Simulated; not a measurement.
We consider cubic perovskite PbTiO3 (cubic high-temperature phase), described by PBE (plane waves, PAW).

Input file:

Input:
```yaml
crystal:
  lattice:
    - [3.9927953199, 0.0, 0.0]
    - [0.0, 3.9927953199, 0.0]
    - [0.0, 0.0, 3.9927953199]
  atoms:
    - { symbol: Ti, position: [0.5, 0.5, 0.5] }
    - { symbol: Pb, position: [0.0, 0.0, 0.0] }
    - { symbol: O, position: [0.5, 0.0, 0.5] }
    - { symbol: O, position: [0.0, 0.5, 0.5] }
    - { symbol: O, position: [0.5, 0.5, 0.0] }
basis:
  ecutwfc: 520
  ecutrho_ratio: 4
  xc_grid: 2
kpoints:
  mp_grid: { grid: [8, 8, 8] }
hamiltonian:
  xc: pbe
  dispersion: none
  pseudopotentials: { kind: paw }
scf:
  occupations: { method: fermi_dirac, width: 0.01 }
  convergence: { dr2_threshold: 0.0000000005 }
output:
  forces: true
  stress: true
  eigenvalues: true
```

From the output:

```
Crystal: 5 atoms, lattice volume = 63.655 Å³
Basis set: ecut = 520 eV, 1743 PW (Γ), exchange–correlation on 60×60×60 points (8 copies of the dense FFT grid, shifted against one another)
Bands: 27, of which v1, the nominal top of the filled ones, is band 22 counted from 1 (21 counted from 0)
Symmetry: 48 space group operations
Space group: Pm-3m (ITA 221), of the structure as read, at distance tolerance 4.0e-5 Å
k-points: 35 of 512
Functional: x = pbe(κ = 0.804, μ = 0.2195149727645171), c = pbe(β = 0.06672455060314922)
SCF iter   1: F=—  HF=-16112.342750 eV  |F-HF|=—  |Δ(HF+E_count)|=         —  Δρ=1.54e-3  dr2=1.23e-3
SCF iter   2: F=—  HF=-16112.342853 eV  |F-HF|=—  |Δ(HF+E_count)|=   1.03e-4  Δρ=7.89e-4  dr2=4.13e-4
  ...
SCF iter   6: F=—  HF=-16112.342704 eV  |F-HF|=—  |Δ(HF+E_count)|=   3.01e-8  Δρ=3.06e-6  dr2=5.12e-9
SCF iter   7: F=-16112.342704 eV  HF=-16112.342704 eV  |F-HF|=7.64e-11  |Δ(HF+E_count)|=   2.26e-9  Δρ=6.84e-7  dr2=2.17e-10
SCF 1 converged in 7 iterations: F = -16112.342704 eV  dr2 = 2.17e-10
SCF converged after 7 iterations
Free energy (F): -16112.342704 eV
Internal energy: -16112.342704 eV  (E = F + TS)
E sigma→0 (E₀):  -16112.342704 eV
Fermi energy:    10.960679 eV
--- Forces (eV/Å), atoms counted from 1 ---
  atom   1  Ti     0.00000000    -0.00000000    -0.00000000
  atom   2  Pb    -0.00000000    -0.00000000    -0.00000000
  atom   3  O      0.00000000    -0.00000000    -0.00000000
  atom   4  O      0.00000000     0.00000000     0.00000000
  atom   5  O      0.00000000    -0.00000000     0.00000000
--- Stress (GPa, compression-positive) ---
       -3.276595       0.000000       0.000000
        0.000000      -3.276595       0.000000
        0.000000       0.000000      -3.276595
  P = ⅓ Tr σ = -3.2766 GPa (-32.766 kbar)
```

The cell is one volume of an energy–volume scan, off the minimum.

Note: this is a single point with nothing relaxed. The forces vanish by the cubic symmetry, which doesn't show that the structure is stable: at low temperature PbTiO3 distorts to a tetragonal ferroelectric phase.

The result took very roughly 5 core-seconds.
